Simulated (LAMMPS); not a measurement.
Molecular dynamics of Pd (fcc), a cell 112 Å long along the (110) normal (5600 atoms) with 66 % of it melted and the whole then held at 1460 K and zero normal pressure.

All values are model results, not measurements: classical MD, pair style eam, the elements' _u3.eam files (universal-3 set of Foiles, Baskes and Daw) (LAMMPS).

| Quantity | Result |
|---|---|
| interface speed (growth positive) | -13 ± 1 m/s |
| direction | the crystal melts back |
| cost | very roughly 8 core-minutes |

Potential: the _u3.eam files of the LAMMPS distribution; the Cu file's header cites Foiles et al, Phys Rev B, 33, 7983 (1986).

Errors shown are sampling errors alone.

```tsv
t (ps)	crystalline share
0.000	0.335
3.000	0.325
6.000	0.309
9.000	0.309
12.00	0.335
15.00	0.340
18.00	0.341
21.00	0.315
24.00	0.288
27.00	0.300
30.00	0.280
33.00	0.286
36.00	0.278
39.00	0.275
42.00	0.256
45.00	0.264
48.00	0.249
51.00	0.238
54.00	0.236
57.00	0.208
60.00	0.214
63.00	0.204
66.00	0.211
69.00	0.201
72.00	0.213
75.00	0.185
78.00	0.173
81.00	0.156
84.00	0.154
87.00	0.145
90.00	0.136
93.00	0.121
96.00	0.107
99.00	0.079
```
